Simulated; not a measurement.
SiC under load (space group P6_3mc), PBEsol, rigid bands run with an electronic-structure code. Condition of this run: hydrostatic pressure 5 GPa (the target of the relaxation). Band gap 2.12 eV, N_c = 1.70e19 cm⁻³ and N_v = 9.66e19 cm⁻³ at 300 K, conductivity masses along z (a = (3.06, 0.00, 0.00) Å; b = (-1.53, 2.65, 0.00) Å; c = (0.00, 0.00, 10.00) Å) of 0.341 mₑ (electrons) and 1.43 mₑ (holes). Take k_BT = 0.02585 eV.

What thermal injection velocity √(2k_BT/πm) limits a ballistic channel along the direction named?

9.21e6 cm/s for electrons and 4.50e6 cm/s for holes, a ratio of √(m_h/m_e) = 2.05, for dilute carriers.

A film of it is 5 nm thick, with its normal along the direction named. Estimate the confinement energies in an infinite well.

ħ²π²/(2m t²) = 0.376 eV·nm²/(m/mₑ × t²) gives 44.1 meV for electrons and 10.5 meV for holes, so the gap would widen to about 2.17 eV. Finite barriers and nonparabolic bands lower this, and with several valleys or bands the heaviest mass along the normal sets the lowest level, not this average.

What built-in voltage has an abrupt junction with N_A = 1e16 and N_D = 1e18 cm⁻³, all dopants ionised?

V_bi = E_g/e − (k_BT/e) ln(N_c N_v/(N_A N_D)) = 2.12 − 0.02585 × 12.01 = 1.81 V, for the computed gap.

Rigid bands with the computed gap; masses take one relaxation time for all states. Spin-orbit coupling is left out; where it splits the top of the valence band, N_v and the p-type Seebeck coefficient come out somewhat high without it.
